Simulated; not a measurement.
A structure of fcc Al (0 0 1) on Ge0.875Sn0.125, ordered (0 0 1) (film strained to the substrate, started from cuts of the bulks and a machine-learned relaxation) off equilibrium:

```xyz
42
Lattice="5.8825 0.0000 0.0405 0.0000 5.8825 -0.0266 3.1271 -2.5746 25.7024" Properties=species:S:1:pos:R:3 pbc="T T T"
Sn     3.1158    -0.1770     1.0117
Ge     6.0913     2.7653     0.9059
Sn     3.0020    -0.0707     6.8773
Ge     5.9162     2.8726     6.8499
Ge     4.7009     4.1378     2.5303
Ge     1.5471     1.4132     2.5472
Ge     6.0065    -0.1251     3.9336
Ge     3.0721     2.8409     3.9098
Ge     1.5072     4.2346     5.2963
Ge     4.5790     1.4136     5.3113
Sn     2.4878     0.5756    12.6847
Ge     5.4694     3.2907    12.6690
Ge     4.5135     4.2464     8.4078
Ge     1.4211     1.4903     8.3837
Ge     5.9212    -0.0764     9.8021
Ge     2.9274     2.9066     9.8097
Ge     1.4382     4.3755    11.2177
Ge     4.5210     1.5187    11.1586
Al     2.1761     1.3493    16.8363
Al     5.1462     1.3987    16.7684
Al     2.1137    -1.6737    16.7375
Al     5.1681    -1.7529    16.7501
Al     6.7255     2.6527    14.7818
Al     3.6589     2.8060    14.6879
Al     6.4957    -0.1739    14.8994
Al     3.6835    -0.1768    15.0710
Al     8.0381     1.3340    20.5612
Al     5.0228     1.3566    20.7188
Al     8.0243    -1.5180    20.7553
Al     5.0069    -1.4946    20.8204
Al     6.5179     2.8784    18.8457
Al     3.6257     2.8803    18.7404
Al     6.5590    -0.1366    18.7051
Al     3.7041    -0.1801    18.5975
Al     7.8115     1.5446    24.6291
Al     4.8954     1.4252    24.8083
Al     7.9625    -1.3879    24.8701
Al     4.9674    -1.4925    24.3594
Al     6.5019     2.8730    22.5489
Al     3.4606     2.8329    22.6750
Al     6.5360     0.0104    22.7148
Al     3.4566     0.0283    22.6613
```

Method: PBE (plane waves to 420 eV, PAW). Spin–orbit coupling is left out; the runs are not spin-polarised. Its k-point mesh 5×5×1, Fermi–Dirac width 0.05 eV.

Q: What forces act on the atoms (eV/Å, in the order given), and what is the pressure?

A: 
```
atom      Fx      Fy      Fz
----  ------  ------  ------
Sn1   -0.007  -0.008  -0.256
Ge2    0.041  -0.071  -0.166
Sn3    0.031  -0.028   0.060
Ge4    0.106  -0.109   0.034
Ge5   -0.234   0.226  -0.224
Ge6    0.161  -0.133  -0.281
Ge7    0.009  -0.010   0.230
Ge8    0.000  -0.065   0.199
Ge9    0.169   0.276   0.295
Ge10  -0.250  -0.156   0.299
Sn11  -0.088  -0.176   0.343
Ge12   0.054   0.084   0.115
Ge13  -0.259   0.374  -0.379
Ge14   0.144  -0.109  -0.345
Ge15  -0.088  -0.042  -0.116
Ge16   0.129  -0.062  -0.141
Ge17  -0.057   0.215   0.303
Ge18  -0.191  -0.048   0.130
Al19  -0.036  -0.061  -0.023
Al20  -0.094   0.000   0.063
Al21   0.032   0.077   0.048
Al22  -0.060   0.084   0.087
Al23   0.147  -0.048  -0.089
Al24   0.059   0.036  -0.019
Al25   0.247  -0.098  -0.136
Al26   0.059  -0.082  -0.289
Al27  -0.035   0.025   0.157
Al28   0.046   0.067  -0.287
Al29  -0.092  -0.025  -0.274
Al30   0.031  -0.027  -0.272
Al31   0.031  -0.051   0.013
Al32   0.059  -0.077   0.090
Al33  -0.071  -0.015   0.190
Al34  -0.085   0.075   0.378
Al35   0.010   0.026   0.057
Al36   0.012   0.043  -0.208
Al37  -0.076  -0.042  -0.249
Al38   0.092  -0.069   0.372
Al39  -0.015   0.009   0.160
Al40   0.082   0.059   0.028
Al41  -0.062  -0.046   0.039
Al42   0.050  -0.018   0.062
```

Pressure: -0.76 GPa.
